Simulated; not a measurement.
Base system: InAs in the zinc blende structure (space group F-43m, No. 216; a = 6.087 Å).

It is then changed as follows: Sb replaces 50.0 % of the As, ordered in a cell of 8 atoms (starting symmetry Pmn2_1) and fully relaxed.

The other end (x = 1) is InSb in the zinc blende structure (space group F-43m, No. 216): 34.63 Å³/atom, gap zero.

Levels (PAW): PBEsol (420 eV, spin-orbit coupling left out); PBEsol+SOC (420 eV, noncollinear with spin-orbit coupling).

The geometry is relaxed with PBEsol.

- PBEsol gap character: absent
- PBEsol band gap: zero
- PBEsol pressure: 0.0 GPa

Problem. What does PBEsol+SOC give at this geometry for the gap character, band gap and pressure?

Solution. The gap character (in this cell's own zone, which can be folded) becomes indirect, k = (0, 0.167, 0) in the run's primitive reciprocal basis → Γ (PBEsol: absent); the band gap becomes 0.08 eV (PBEsol: zero); the pressure is still 0.0 GPa.

Single points use the geometry relaxed with PBEsol. The spin-orbit shifts are approximate. These are small ordered cells, not random alloys; other orderings at the same x differ. With Sb present, leaving out spin-orbit coupling can change the band edges. Stability against distortions was not tested. The runs without spin-orbit coupling are not spin-polarised. The zero or small gap of In2SbAs, InAs and InSb can change with the level of theory. k-point labels follow each cell's own Brillouin zone.
